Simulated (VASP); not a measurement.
Sn: shear stress against shear

Sn (diamond, Fd-3m, 35.363 Å³/atom and stress up to 0.03 GPa in the relaxed cell, cube axes along x, y and z) under an engineering shear γ in the xy plane. r2SCAN in VASP (plane waves, PAW), 480 eV, 8×8×8 Γ-centred mesh, Methfessel-Paxton smearing 0.10 eV; ions are relaxed, or left where forces stay under 0.02 eV/Å, within the symmetry of each cell. Stress is positive for a compressed cell.

Here s stands for strain and y for shear stress.

```csv
strain (%),shear stress (GPa)
0.00,0.00
0.50,-0.14
1.00,-0.29
1.50,-0.44
3.00,?
```

Q: Using a straight line, estimate the missing y at s = 3.00 from the other rows, showing the fit.

A: Means: s 0.75000, y -0.217. About the means, the sum of products is -0.36750 and the sum of squares of s is 1.2500; the slope is their ratio. Least squares gives y = 0.003 - 0.2940·s. Residuals (row less fit): -0.003, 0.004, 0.001, -0.002; standard error 0.004 (degrees of freedom: 2). The slope gives the elastic constant C44 = 29.4 ± 0.3 GPa (± standard error of the fit, which holds the terms cut off). At the withheld row, y = 0.003 - 0.2940 × 3.0 = -0.879 GPa. The calculation gives -0.94 GPa, 0.061 GPa below the prediction (6.5 % of the range of y in the table). The row lies outside the fitted rows, so this is an extrapolation. The scatter of the fitted rows lies at the last printed digit.

A polynomial of degree 3 through the 6 other runs of the series gives -0.95 there, so most of the miss is curvature that the fit leaves out. That curvature may be largely numerical: without a gap, partly filled states at Γ weigh heavily on an 8×8×8 mesh, and their filling shifts as shear splits them. Neither mesh nor smearing was varied here, so the stiffening shouldn't be read as a property of grey tin, and C44 may shift too. This level leaves no gap over 0.05 eV at strain 0.00, 0.50, 1.00, 1.50, 3.00 %. Sn is here grey tin, stable below 13 °C. Rows are the converged runs of the series near zero and its far end, less any whose ions stayed unrelaxed beside relaxed ones; series whose fitted rows scatter by over a few per cent of the range, as at a crossing or softening among them, aren't shown in this form. Most that stay on the fit to the last digits aren't either.
